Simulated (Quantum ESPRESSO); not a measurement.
**Sensitivity of a calculation on LaMg3 (Pm-3m, 4 atoms in the cell) to its settings**

```
CELL_PARAMETERS angstrom
      4.77177     0.00000     0.00000
      0.00000     4.77177     0.00000
      0.00000     0.00000     4.77177
ATOMIC_POSITIONS crystal
  La 0.00000 0.00000 0.00000
  Mg 0.50000 0.50000 0.00000
  Mg 0.00000 0.50000 0.50000
  Mg 0.50000 0.00000 0.50000
```

Base run A: PBEsol, GBRV 1.5 ultrasoft (PBESOL) pseudopotentials run with Quantum ESPRESSO, self-consistent single point.

Its settings: ecutwfc = 40 Ry; ecutrho = 200 Ry; occupations = smearing; smearing = fermi-dirac; degauss = 0.0073499 Ry; potentials = {La: la_pbesol_v1.uspp.F.UPF, Mg: mg_pbesol_v1.4.uspp.F.UPF}; K_POINTS = automatic 6 6 6 0 0 0; conv_thr = 1e-10 Ry; mixing_beta = 0.3.

The starting cell comes from a database of computed structures (which also holds hypothetical and non-ambient phases and stackings), without a prior relaxation at this level. Its lattice was rescaled by a random factor within 2.5 % of one.

ΔF is the free energy per atom less that of run A. 

```tsv
run	change	ΔF (meV/atom)	pressure (GPa)	k-points	valence electrons
A	base	0.00	0.16	20	41
B	conv_thr: 1e-10 Ry → 0.00073 Ry	0.27	3.70	20	41
C	smearing: fermi-dirac → marzari-vanderbilt; degauss: 0.0073499 Ry → 0.02205 Ry	15.9	0.10	20	41
D	1 x 1 x 2 supercell, mesh divided to match; K_POINTS: automatic 6 6 6 0 0 0 → automatic 6 6 3 0 0 0	0.00	0.16	20	82
E	nbnd: default → 85	0.00	0.16	20	41
F	lattice scaled by 0.97	29.2	4.05	20	41
G	K_POINTS: automatic 6 6 6 0 0 0 → automatic 4 4 4 0 0 0	12.2	0.22	10	41
H	mixing_beta: 0.3 → 0.1	0.00	0.16	20	41
I	nosym: default → true; noinv: default → true	0.00	0.16	216	41
```

Run F against A: The free energy rises by 29.2 meV/atom and the pressure goes from 0.16 to 4.05 GPa.

Run C against A: The free energy goes up by 15.9 meV/atom and the pressure hardly changes (0.16 to 0.10 GPa).

Run G against A: The free energy goes up by 12.2 meV/atom and the pressure hardly changes (0.16 to 0.22 GPa).
